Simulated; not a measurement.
## HfO2: pressure series

The reference is HfO₂ in the fluorite structure (space group Fm-3m, No. 225; a = 5.0589 Å).

Cell and atoms are relaxed at each pressure.

Level of theory: r2SCAN, PAW, 500 eV (no spin-orbit coupling), earlier PAW set.

| case | lattice parameter a | hole mass | band gap |
|---|---|---|---|
| base | 5.059 Å | 0.28 mₑ along k, 2.9 mₑ across (at X) | 4.30 eV |
| pressure −2 GPa | 5.072 Å | 0.28 mₑ along k, 2.9 mₑ across (at X) | 4.28 eV |
| pressure −1 GPa | … | 0.28 mₑ along k, 2.9 mₑ across (at X) | … |
| pressure 1.8 GPa | 5.048 Å | 0.28 mₑ along k, 2.9 mₑ across (at X) | 4.32 eV |
| pressure 4.2 GPa | 5.034 Å | 0.28 mₑ along k, 2.9 mₑ across (at X) | 4.34 eV |
| pressure 9 GPa | 5.007 Å | 0.28 mₑ along k, 2.8 mₑ across (at X) | 4.38 eV |
| pressure 18 GPa | 4.961 Å | 0.28 mₑ along k, 2.8 mₑ across (at X) | 4.46 eV |
| pressure 30 GPa | 4.907 Å | 0.28 mₑ along k, 2.7 mₑ across (at X) | 4.54 eV |
| pressure 45 GPa | 4.848 Å | 0.28 mₑ along k, 2.6 mₑ across (at X) | 4.63 eV |
| pressure 60 GPa | 4.797 Å | 0.28 mₑ along k, 2.6 mₑ across (at X) | 4.71 eV |

**Question.** Complete the table.

**Answer.** 
- pressure −1 GPa, lattice parameter a: 5.065 Å
- pressure −1 GPa, band gap: 4.29 eV

With Hf present, leaving out spin-orbit coupling can change the band edges. Load acts through the strain it causes; cell and atoms are relaxed under it. Masses are band curvatures over ±0.01 Å⁻¹ around the edge. Along k means along the line from Γ to the band edge. No phonon test of stability was made. No other phases were tried under pressure. This is not the structure that HfO2 has at room temperature and ambient pressure.
